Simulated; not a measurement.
Take CuI in the zinc blende structure (space group F-43m, No. 216; a = 5.939 Å) as the base.

Modification: cell and atoms relaxed at a pressure of 30 GPa.

Levels (PAW): PBEsol (420 eV, no spin-orbit coupling); r2SCAN (500 eV, scalar-relativistic without spin-orbit coupling).

The geometry is relaxed with PBEsol.

| Item | Result |
|---|---|
| PBEsol band gap | 1.75 eV |
| PBEsol hole mass | 0.21, 0.35, 0.35 mₑ (at Γ) |
| PBEsol pressure | 30.00 GPa |
| PBEsol gap character | indirect, Γ → X |

How does going to r2SCAN change the band gap, hole mass, pressure and gap character?

The band gap increases by 0.36 eV (1.75 eV → 2.11 eV); the hole mass (degenerate bands, along [100]) changes from 0.21, 0.35, 0.35 mₑ (at Γ) to 0.25, 0.35, 0.35 mₑ (at Γ); the pressure rises by 3.74 GPa to 33.74 GPa; the gap character remains indirect, Γ → X.

Single points use the geometry relaxed with PBEsol. Their cutoffs differ, which shifts pressures a little. Spin-orbit coupling, missing from the scalar runs, can matter with I. Load acts through the strain it causes; cell and atoms are relaxed under it. Effective masses come from finite differences of ±0.01 Å⁻¹. No phonon test of stability was made. Tetrahedral semiconductors of this kind turn to denser phases somewhere between about 1 and 50 GPa; those were not computed, so compressed cells here can lie past the real transition. The final runs are not spin-polarised.
